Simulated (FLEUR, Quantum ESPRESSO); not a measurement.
**DyB₆ (Pm-3m, 7 atoms in the cell) computed with different codes at matched settings**

Self-consistent single point.

```yaml
crystal:
  lattice:
    - [4.08368, 0.00000, 0.00000]
    - [0.00000, 4.08368, 0.00000]
    - [0.00000, 0.00000, 4.08368]
  atoms:
    - { symbol: Dy, position: [0.00000, 0.00000, 0.00000], spin: 5.0 }
    - { symbol: B, position: [0.19873, 0.50000, 0.50000] }
    - { symbol: B, position: [0.80127, 0.50000, 0.50000] }
    - { symbol: B, position: [0.50000, 0.19873, 0.50000] }
    - { symbol: B, position: [0.50000, 0.80127, 0.50000] }
    - { symbol: B, position: [0.50000, 0.50000, 0.19873] }
    - { symbol: B, position: [0.50000, 0.50000, 0.80127] }
```
(The spins are starting values, not results.)

All programs got the same cell, k-point mesh and kind of occupations, with Dy started at 5 μB in Quantum ESPRESSO and at 4 μB in FLEUR (in Quantum ESPRESSO's words: occupations = smearing; smearing = gauss; degauss = 0.0073499 Ry; nspin = 2; K_POINTS = automatic 8 8 8 0 0 0); potentials, basis and cutoffs are each program's usual ones.

| code | model | largest force (eV/Å) | size of the net moment (μB/atom) | cutoff |
|---|---|---|---|---|
| Quantum ESPRESSO | PBEsol, SSSP 1.1.2 efficiency (PBE) pseudopotentials | 0.149 | 0.64 | 50 Ry |
| FLEUR | PBEsol, all-electron FLAPW (FLEUR), scalar-relativistic valence | 0.155 | 0.64 | Kmax 4.2 1/bohr |

The spread over the programs that give each value: largest force within 0.006 eV/Å; size of the net moment within 0.00 μB/atom.

The starting cell comes from a database of computed structures (which also holds hypothetical and non-ambient phases and stackings), without a prior relaxation at this level. On Quantum ESPRESSO's run: Spin-orbit coupling is off. With one magnetic atom in the cell only a parallel order is possible. With U or open f shells several self-consistent states can exist. The f electrons are in the valence without U or exact exchange, which can misplace them near the Fermi level. Spin-orbit terms, which matter for f shells, are left out.

Q: Why do the programs differ, and what cannot be compared?

A: Differences of this kind can come from the potentials, where these differ, and from what each basis and cutoff leave unconverged. The zero of total energies and Fermi levels follows the potentials and each program's conventions, so they are not compared here. FLEUR treats all electrons, but the usual bases taken here (sphere radii, linearisation, local orbitals, empty states) were not tested for convergence, so the values are no reference for the others. Site moments depend on each program's spheres or projections; the total moment of the cell does not.

Left out of this page: unnamed code (with a known weakness of the program).
